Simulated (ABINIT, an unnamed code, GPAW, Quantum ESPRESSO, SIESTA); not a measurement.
**Code comparison for WS2 (P1, 6 atoms in the cell)**

Self-consistent single point.

```
WS2
1.0
    3.18422     0.00000     0.00000
   -1.59211     2.75761     0.00000
    0.00000     0.00000    12.97828
W S
2 4
Direct
  0.33145   0.66297   0.24884
  0.66929   0.33883   0.75059
  0.33611   0.66783   0.63187
  0.67055   0.33755   0.36929
  0.66439   0.32919   0.12896
  0.32821   0.66362   0.87044
```

Shared settings, as the unnamed code writes them: kpoints.mp_grid.grid = 3 3 1; scf.occupations.method = fixed. Potentials and cutoffs stand in the table.

```tsv
code	model	pressure (GPa)	largest force (eV/Å)	gap on the mesh (eV)	cutoff
SIESTA	GGA PBE, numerical atomic orbitals DZP, PseudoDojo PBE standard norm-conserving potentials (rewritten from UPF to PSML)	3.17	0.755	1.243	grid 350 Ry
Quantum ESPRESSO	PBE, SSSP 1.1.2 efficiency (PBE) pseudopotentials	1.61	0.490	1.243	40 Ry
unnamed code	PBE, default PAW files	2.39	0.487	1.240	420 eV
ABINIT	PBE, norm-conserving pseudopotentials (PseudoDojo nc-sr-05 PBE standard)	2.42	0.487	1.242	37 Ha
GPAW	PBE, GPAW PAW datasets PBE (gpaw-data 1.0.1)	2.43	0.490	1.236	550 eV
```

Size of the force on each atom (eV/Å): Sizes of forces hide their directions.

```csv
code,W1,W2,S3,S4,S5,S6
SIESTA,0.269,0.484,0.755,0.395,0.410,0.556
Quantum ESPRESSO,0.274,0.490,0.442,0.246,0.100,0.338
unnamed code,0.272,0.487,0.409,0.248,0.066,0.321
ABINIT,0.272,0.487,0.416,0.247,0.073,0.324
GPAW,0.274,0.490,0.428,0.247,0.085,0.331
```

Gaps are read on the mesh. The forces are not converged at 3 3 1: on the 6 6 2 mesh the largest force is 0.606 eV/Å in ABINIT and 0.620 eV/Å in GPAW, so the table compares programs at equal mesh and doesn't give converged forces.

On the unnamed code's run: spin-orbit coupling is off.

The spread over the programs that give each value: pressure within 1.56 GPa; largest force within 0.268 eV/Å; gap on the mesh within 0.007 eV.

SIESTA uses small atom-centred bases, whose incompleteness enters pressures, forces and empty levels differently from a plane-wave cutoff. The unnamed code's pressure is given at a fixed set of plane waves, as the other plane-wave codes print theirs; such pressures still hold the Pulay stress of a finite cutoff, and the cutoffs differ here. In the force vectors, SIESTA (by 0.351) lies more than 0.08 eV/Å from the median of the plane-wave programs.

On the base mesh (6 6 2) the same programs gave: the unnamed code pressure 2.39 GPa, gap on the mesh 1.191 eV; Quantum ESPRESSO pressure 1.60 GPa, gap on the mesh 1.194 eV; ABINIT pressure 2.41 GPa, gap on the mesh 1.194 eV; GPAW pressure 2.41 GPa, gap on the mesh 1.186 eV; SIESTA pressure 3.23 GPa, gap on the mesh 1.187 eV.

The starting cell comes from a database of computed structures (which also holds hypothetical and non-ambient phases and stackings), without a prior relaxation at this level. Its atoms were displaced at random from the sites of space group no. 194.

Left out of this page: CP2K (on another mesh).

Keys are those of the unnamed code.
